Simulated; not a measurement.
Abridged output:

```
Pseudopotential: Fe, paw, valence charge 16
Pseudopotential: As, paw, valence charge 15
Crystal: 6 atoms, lattice volume = 87.977 Å³
Basis set: ecut = 420 eV, 1703 PW (Γ), exchange–correlation on 72×80×40 points (8 copies of the dense FFT grid, shifted against one another)
Bands: 52, of which v1, the nominal top of the filled ones, is band 46 counted from 1 (45 counted from 0)
Symmetry: 8 space group operations
k-points: 112 of 432
Functional: x = pbesol(κ = 0.804, μ = 0.12345679012345678), c = pbesol(β = 0.046)
SCF iter   1: F=—  HF=-28151.916101 eV  |F-HF|=—  |Δ(HF+E_count)|=         —  Δρ=1.32e-2  dr2=1.18e-1  ethr=1.77e-3  ⟨swp⟩=5.9  Hψ=19776  notcnv=0
SCF iter   2: F=—  HF=-28151.905535 eV  |F-HF|=—  |Δ(HF+E_count)|=   1.06e-2  Δρ=3.86e-3  dr2=1.06e-2  ethr=1.28e-4  ⟨swp⟩=2.0  Hψ=7534  notcnv=0  defer=68
SCF 1 converged in 9 iterations: F = -28151.904576 eV  dr2 = 1.91e-10
SCF converged after 9 iterations
Free energy (F): -28151.904576 eV
Internal energy: -28151.902146 eV  (E = F + TS)
E sigma→0 (E₀):  -28151.903361 eV
Entropy (-TS):   -0.002430 eV (-0.405 meV/atom)
Fermi energy:    15.347531 eV
--- Forces (eV/Å), atoms counted from 1 ---
  atom   1  Fe     0.00000000    -0.00000000     0.00000000
  atom   2  Fe     0.00000000     0.00000000     0.00000000
  atom   3  As    -0.00059090    -0.00048653    -0.00000000
  atom   4  As     0.00059090     0.00048653     0.00000000
  atom   5  As    -0.00059090     0.00048653    -0.00000000
  atom   6  As     0.00059090    -0.00048653     0.00000000
--- Stress (GPa, compression-positive) ---
        0.003315       0.000000      -0.000000
        0.000000      -0.008163       0.000000
       -0.000000       0.000000       0.000335
  P = ⅓ Tr σ = -0.0015 GPa (-0.015 kbar)
```

What was computed, and what are the main results?

FeAs2, 6 atoms in the cell, with plane-wave PAW DFT at the PBEsol level (420 eV), no spin-orbit coupling. The last SCF converged to F = -28151.904576 eV, or -4691.9841 eV per atom, at a pressure of 0.00 GPa. The total energy compares only with runs of the same code, potentials and settings.

Stability against distortions was not tested. Starting moments died away, wholly or in part, for the base; another magnetic solution may exist. The final runs are not spin-polarised. The cell is FeAs₂ (space group Pnnm, No. 58; non-magnetic).
